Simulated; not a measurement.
MgAl2O4, response to strain

Consider MgAl$_{2}$O$_{4}$ in the spinel structure (space group Fd-3m, No. 227; a = 8.1687 Å). Axes: x, y, z lie along the cube axes.

Strains are applied to the cell and any free atomic positions relax; under biaxial strain the out-of-plane vector relaxes too.

Levels (PAW): PBE (420 eV, without spin-orbit coupling); PBEsol (420 eV, without spin-orbit coupling).

The base cell above is that of PBE; each level relaxes its own structures.

Notes on the quantities. pressure: mean of the normal stresses, compression positive.

```json
[
 {"case": "biaxial strain −4.94 %, plane normal [001], relaxed out of plane", "pressure, PBE": "9.43 GPa", "pressure, PBEsol": "9.60 GPa"},
 {"case": "biaxial strain −0.52 %, plane normal [110], relaxed out of plane", "pressure, PBE": "1.35 GPa", "pressure, PBEsol": "1.37 GPa"},
 {"case": "biaxial strain −4.36 %, plane normal [111], relaxed out of plane", "pressure, PBE": "13.95 GPa", "pressure, PBEsol": "[?]"},
 {"case": "isotropic strain −1.45 %", "pressure, PBE": "8.68 GPa", "pressure, PBEsol": "[?]"}
]
```

Complete the table.


- biaxial strain −4.36 %, plane normal [111], relaxed out of plane, pressure, PBEsol: 14.28 GPa
- isotropic strain −1.45 %, pressure, PBEsol: 9.10 GPa

The two levels differ by at most about 0.41 GPa. They put the cases in the same order.

Whether these cells are dynamically stable was not tested.
